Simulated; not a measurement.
Structure of liquid or glassy (it is in mid-quench) Ge45S45 (periodic cell): The frame is taken from the quench, at a set temperature of 630 K (mean kinetic temperature of the ramp that ends there 663 K), run with the CHGNet potential and a short-range wall. The volume is set by the preparation, not predicted. It is a model cell: composition and starting density were chosen by hand, and all elements were melted together. Levels lie close to the Fermi energy in this frame, and no moments were tried. The stretch lasted under a few ps.

```xyz
90
Lattice="13.3486 0.0000 0.0000 0.0000 13.3486 0.0000 0.0000 0.0000 13.3486" Properties=species:S:1:pos:R:3 pbc="T T T"
Ge    12.7315     9.8306     7.8685
Ge     2.9858    12.3521     1.0782
Ge    12.2402    12.5021    13.2248
Ge     5.0908    12.6820    12.2788
Ge     0.6676     4.2900     5.9306
Ge     7.2639    12.2886     1.2924
Ge     9.8490     2.0422     3.3587
Ge     8.0613     8.5023     2.8942
Ge     8.6529     1.7537     8.0655
Ge    11.0494     6.4676     3.9592
Ge    11.7908     9.1737     2.3929
Ge     3.7082     5.3753     5.0004
Ge     1.6131    10.9006     9.1607
Ge    11.1487    12.7206     3.5215
Ge     3.1084     7.7642     7.6722
Ge    12.4634     1.2044     4.6373
Ge     7.0841    10.0310    10.7820
Ge     5.5673     3.2249     7.3352
Ge     2.7926     1.6909     8.4175
Ge    11.2622    10.5750     5.2665
Ge     2.0052     1.2903    11.4398
Ge     9.4731    10.2640     7.8296
Ge     5.1495     8.5593     2.2043
Ge     1.5407     7.0866    10.6392
Ge     0.9193     1.4807     2.0835
Ge     5.7114     9.8176     7.7557
Ge     7.3916     0.2706     5.6041
Ge     3.0387     0.7128     4.6891
Ge    10.0605     2.1963     0.6230
Ge     3.0254     5.8803     1.3838
Ge     5.2746     6.3645    12.5006
Ge    12.2909     4.5267    11.6222
Ge     8.7328    11.0516     3.3990
Ge     7.9156     5.9650     2.1715
Ge    10.6803    12.9193     9.3286
Ge    10.4358     4.3808     7.1292
Ge     7.9913     0.7027    11.1921
Ge     0.0723     4.7684     8.8593
Ge     8.7323     4.0264    11.6248
Ge     0.7958    11.4144     3.8156
Ge     5.2636    11.4671     4.5165
Ge    11.6939     9.6914    11.4441
Ge     6.2246     4.4211    10.3070
Ge     3.1698     3.6667    11.9055
Ge     5.5446     3.4652     4.1094
S      1.0950     9.4888    11.0508
S      2.2511     4.8761     3.3696
S      9.5464     7.4257     1.3286
S      9.4750    11.7659     1.3681
S     10.0326     1.9105    10.3232
S      3.4921     5.3948     7.1863
S     12.1776     2.5406     2.8171
S      7.5554     2.7449     5.5924
S      3.9908     9.6425     4.1649
S     12.6402     6.9015     2.3291
S      1.1843     0.3538     9.1297
S     13.0370    11.9563     6.4965
S     11.0098     8.7726     9.3499
S      4.1161    12.5669     6.1015
S      7.5122     2.0629    13.1625
S     12.4177    11.9759    10.7717
S     10.5313     4.3634    13.3164
S      1.6604     5.1011    13.1196
S      3.2823     2.8564     5.7126
S      5.2782    11.5043     9.6902
S      7.8426     6.0544    11.3270
S      2.7270    12.2371    11.8725
S      0.8686    11.3489     1.2757
S     13.2557     9.2151     4.2798
S      5.1290     4.8240     0.9897
S     10.3044     0.8524     5.5902
S      7.5070     8.7343     8.5647
S      8.6251    11.6973     9.5392
S      9.4245     7.9867     4.7984
S     11.9337     5.9626     6.2184
S      5.8876     5.7561     4.5990
S      6.0733    10.8344     0.0609
S     13.2514     1.4657    13.1292
S      6.8605     1.7118     9.6058
S      3.6716     7.9198     9.9466
S     11.1720     5.1808     9.5347
S      6.2642     0.0047     3.1558
S      0.8257     7.2952     8.2156
S      2.4629     3.5910     9.7031
S      2.9441     1.4606     1.2507
S      3.2173     7.9854     1.1745
S     12.5831     2.8203     7.1191
S      6.3947     5.2829     8.2460
S      6.8928    10.7069     5.6657
S      9.5643     4.8340     3.5946
```

These are PBE, scalar-relativistic without spin-orbit coupling (plane waves to 420 eV, PAW) values and carry that method's errors. Sampling: one k-point at (1/4, 1/4, 1/4); Fermi-Dirac width 0.1 eV; no spin polarisation. One k-point is coarse where levels lie close to the Fermi energy, as here: forces can move by some tenths of an eV/Å on a denser mesh.

Q: What static pressure (without the ions' kinetic part) does the frame have on this sampling and cutoff?

A: -0.03 GPa

Q: Which atoms bear the largest forces, and how large is the r.m.s. force component?

A: S79 (2.41 eV/Å along [-0.57, 0.42, -0.70]), Ge30 (2.37 eV/Å along [0.27, -0.96, 0.07]), Ge16 (2.21 eV/Å along [0.78, -0.13, 0.62]), S52 (2.16 eV/Å along [-0.70, 0.71, 0.06]), S89 (1.92 eV/Å along [0.80, -0.33, 0.50]), Ge37 (1.86 eV/Å along [0.53, -0.35, 0.77]), Ge6 (1.68 eV/Å along [0.15, 0.86, -0.49]), S66 (1.55 eV/Å along [-0.73, 0.59, 0.35]). The r.m.s. component is 0.62 eV/Å.
